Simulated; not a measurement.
# AlN: energy against strain

AlN (zinc blende, F-43m, 10.671 Å³/atom at rest, cube axes along x, y and z) under a strain ε along a cube axis (axis z), the other axes held. PBE in a plane-wave DFT program (PAW, default set), 420 eV, 13×13×13 Γ-centred mesh, Fermi-Dirac smearing 0.05 eV; ions are relaxed within the symmetry of each cell.

Here s stands for strain and y for E less E0.

```csv
strain (%),E less E0 (meV/atom)
-1.50,2.12
-1.00,0.94
-0.50,0.23
0.00,0.00
0.50,0.23
1.00,0.94
1.50,2.10
3.00,?
```

Taking a parabola for y over the 7 complete rows: Least squares gives y = -0.002 - 0.0043·s + 0.9390·s². Residuals (row less fit): 0.003, -0.001, -0.005, 0.002, -0.001, 0.007, -0.004; standard error 0.005 (degrees of freedom: 4). Twice the quadratic coefficient over the volume, 2 × 0.9390 meV × 10⁴ × 0.1602 / 10.671 Å³, is the elastic constant C11 = 282 ± 0.7 GPa.

Task: Predict the withheld y at s = 3.00 from the fit, and compare with the calculation.

Result: y = -0.002 - 0.0043 × 3.0 + 0.9390 × 3.0² = 8.436 meV/atom. The calculation gives 8.35 meV/atom, 0.086 meV/atom below the prediction (1.0 % of the range of y in the table). The row lies outside the fitted rows, so this is an extrapolation. The fitted rows scatter only by rounding.

One order more, fitted to all 13 runs of the series, follows each within 0.01, so the miss is the next term of a smooth law. AlN is here a metastable form; wurtzite is the usual one. Rows are the converged runs of the series near zero and its far end; series whose fitted rows scatter by over a few per cent of the range, as at a crossing or softening among them, aren't shown in this form. Most that stay on the fit to the last digits aren't either.
